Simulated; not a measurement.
Start from VBiO$_{4}$ (space group I4_1/a, No. 88; a = 5.1214 Å, c = 11.6213 Å). Axes: x, y, z lie along a, b, c of the conventional cell.

Computed with Kohn–Sham DFT with the r2SCAN functional, run with PAW and 500 eV plane waves, no SOC.

Modification: the cell is scaled by 1.0148 in all directions; the atoms relax in the strained cell.

Task: Predict the stress tensor and what it implies for the stiffness.

Result: Stress of the strained cell less that of the base (GPa, compression positive):
```
  -5.91    0.00    0.00
   0.00   -5.91    0.00
   0.00    0.00   -5.10
```

Then B = −ΔP/(ΔV/V₀) with ΔV/V₀ = 0.0451 gives secant stiffness values (nonlinear terms included at this strain): B (at held cell shape, above the free-shape value) ≈ 125 GPa.

As a check, the harmonic strain energy −½ V₀ Δσ:ε is 9.9 meV/atom; the computed energy rise is 10 meV/atom.

Stability against distortions was not tested. Seeded moments were not kept for the base. All final runs are without spin polarisation.
